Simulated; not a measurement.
Consider a (10-10) superlattice of 4 layers of ZnS and 4 of MgS (both in the wurtzite type), in-plane lattice that of ZnS; the cell holds Zn8S16Mg8 (ZnS and MgS held in this type, which need not be the stable form). Offsets are the edge of MgS less that of ZnS.

Methods: PBE (plane waves to 420 eV, PAW); HSE06 (plane waves to 420 eV, PAW). Geometries and values that name no level are of the first. Spin–orbit coupling is left out; PBE gaps are too small against experiment. Its k-point mesh 6×4×1, Fermi–Dirac width 0.01 eV. HSE06 ran on meshes of its own (5×3×3); its edges and gaps are taken over the mesh and over extra points off it, mostly where PBE has its edges.

Predict its period, gap and band alignment.


- period: 27.94 Å
- in-plane lattice vector: 3.845 Å
- strain of bulk MgS held on this lattice, in plane and along the normal: -5.16 and -2.88 %, then +4.14 %
- PBE gap of the superlattice over the mesh and listed points off it: 2.38 eV
- valence offset, MgS less ZnS (PBE): -0.68 eV
- valence offset, MgS less ZnS (HSE06 edges on the PBE line-up): -0.67 eV
